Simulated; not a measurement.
Surface energy of the (320) surface of bcc Ta in its 1x1 cell, outermost plane spacing 0.46 Å in the ideal cut, worked from total energies, which count from the potentials' own zero.

The numbers are results of PBEsol, at the PBE geometry (plane waves to 420 eV, PAW), not measurements.

Set-up: 23 atoms, 10.1 Å thick at the start (thin: gaps and levels are the slab's own); mesh 11x4x1; 0.1 eV smearing; dipole correction on; single point; on the structure that PBE left under its start's symmetry; no spin, no spin-orbit, no U.

| quantity | value |
|---|---|
| slab, Ta23 | -225535.5682 eV |
| bulk cell, Ta, on the slab's in-plane mesh | -9806.4868 eV |
| area of one face | 39.719 Å² |

Question: What surface energy follows, as the mean over the slab's two faces?

Answer: the slab holds N = 23 bulk cells, so E(slab) − N·E(bulk) = 13.629 eV. Divided by 2A = 79.44 Å² this is 171.6 meV/Å², and with 1 eV/Å² = 16.02 J/m², γ = 2.75 J/m².
